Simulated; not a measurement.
A computed series for GaN: response to strain

Take GaN in the wurtzite structure (space group P6_3mc, No. 186; a = 3.152 Å, c = 5.138 Å) as the base. Axes: x lies along a and z along c of the hexagonal cell.

Strains are applied to the cell and any free atomic positions relax.

Computed with LDA, PAW, 420 eV (no spin-orbit coupling).

Candidates:
(a) uniaxial strain ε_xx = −2.40 %
(b) uniaxial strain ε_xx = −3.00 %
(c) uniaxial strain ε_xx = −1.80 %
(d) uniaxial strain ε_xx = −0.60 %
(e) uniaxial strain ε_xx = −1.20 %

Notes on the quantities. energy relative to the base: free energy F.

### Question
Order them by energy relative to the base, lowest first.

### Answer
(d) uniaxial strain ε_xx = −0.60 % (+0.5 meV/atom), (e) uniaxial strain ε_xx = −1.20 % (+1.9 meV/atom), (c) uniaxial strain ε_xx = −1.80 % (+4.2 meV/atom), (a) uniaxial strain ε_xx = −2.40 % (+7.5 meV/atom), (b) uniaxial strain ε_xx = −3.00 % (+12 meV/atom)

Whether these cells are dynamically stable was not tested.
